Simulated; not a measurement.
The complex Mo vacancy + N interstitial in bcc Mo (the Mo site; off centre in the vacancy) and its isolated parts, neutral cells.

The numbers are results of PBE, PAW (plane waves to 420 eV), not measurements. Details: 54-site cell; 4×4×4 shifted k-points; not converged in cell size; the relaxation kept the symmetry of the starting site.

| defect | charge | E_f, elements as references (eV) |
|---|---|---|
| Mo vacancy | 0 | 2.96 |
| N interstitial | 0 | 0.75 |

Q: Is the complex bound, by how much, and in which charge state?

A: The complex has charge 0 and E_f = 1.70 eV: 2.96 + 0.75 − (1.70) = 2.01 eV, bound.
